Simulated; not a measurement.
The parent structure is LuN in the CsCl type structure (space group Pm-3m, No. 221).

```
CELL_PARAMETERS angstrom
      2.89365     0.00000     0.00000
      0.00000     2.89365     0.00000
      0.00000     0.00000     2.89365
ATOMIC_POSITIONS crystal
  Lu 0.00000 0.00000 0.00000
  N  0.50000 0.50000 0.50000
```

Method: PBEsol, no spin-orbit coupling.

One change was made to it. Results:

```
quantity                    base            after
---------------  ---------------  ---------------
space group      Pm-3m (No. 221)  Pm-3m (No. 221)
volume per atom         12.11 Å³         10.87 Å³
```

**Question.** What was done to the base?
A. Lu → Hf
B. N → C
C. N → P

**Answer.** A, Lu → Hf. For comparison, the volume per atom in the other runs: N → P gives 18.81 Å³; N → C gives 13.19 Å³.

A substituted structure can be a hypothetical phase: it was relaxed in the symmetry of its start and not tested for stability. No spin polarisation for HfN (odd electron count) and LuC (odd electron count). LuN in this structure type is a model phase that may not exist.
